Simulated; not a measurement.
# A computed series for InP: response to strain

Consider InP in the zinc blende structure (space group F-43m, No. 216; a = 5.9070 Å). Axes: x, y, z lie along the cube axes.

Strains are applied to the cell and any free atomic positions relax; under biaxial strain the out-of-plane vector relaxes too.

Level of theory: r2SCAN, no spin-orbit coupling.

Candidates:
(a) tensor shear ε_yz = −0.50 %
(b) isotropic strain −4.11 %
(c) biaxial strain −2.22 %, plane normal [001]

For the base:

The band gap is 1.03 eV.

Order them by band gap, lowest first.

(a) tensor shear ε_yz = −0.50 % (0.99 eV), (c) biaxial strain −2.22 %, plane normal [001] (1.06 eV), (b) isotropic strain −4.11 % (1.75 eV)

Semilocal Kohn–Sham gaps tend to fall short of experiment. Stability against distortions to lower symmetry was not tested. Competing phases were not computed, and the real material may leave this structure well within this range.
